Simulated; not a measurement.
## By hand: formation energy of Mg(PN2)2 (spinel, Fd-3m) from the elements

We look at the formation energy of Mg(PN2)2 (spinel, Fd-3m) from the elements. Reaction: 2 P (black phosphorus) + Mg (hcp) + 2 N2 (gas) → Mg(PN2)2 (spinel). Negative: the products are lower in energy. The value is per atom of the solid.

Mg(PN2)2 (spinel, Fd-3m), 14 atoms in the cell; this is a hypothetical cell, with Mg, P and N placed on the sites of the spinel MgAl2O4 and then relaxed; it isn't matched to a measured structure. Conventional cell: a = b = c = 7.896 Å, α = β = γ = 90.00°.

Setting: static, neutral cells (PAW) whose structures rest at the PBE+D3(BJ) level. The program runs with its default PAW set.

Total energies of the cells in eV, at zero smearing width. They compare only within one column; the weights balance every element.

| cell | atoms | weight | PBE+D3(BJ) |
|---|---|---|---|
| Mg(PN2)2 (spinel) | 14 | +1 | -9950.34900 |
| P (black phosphorus) | 4 | −1 | -3024.16021 |
| Mg (hcp) | 2 | −1 | -3848.18914 |
| N2 (gas) | 2 | −4 | -768.03814 |

PBE+D3(BJ): (-9950.34900) − (-3024.16021) − (-3848.18914) − 4 × (-768.03814) = -5.847 eV; dividing by 14 atoms gives -0.42 eV/atom.

What follows from the PBE+D3(BJ) value: A formula unit of Mg(PN2)2 has 7 atoms, so it forms with -0.4176 × 7 = -2.923 eV, or -282.0 kJ/mol at 96.485 kJ/mol per eV.
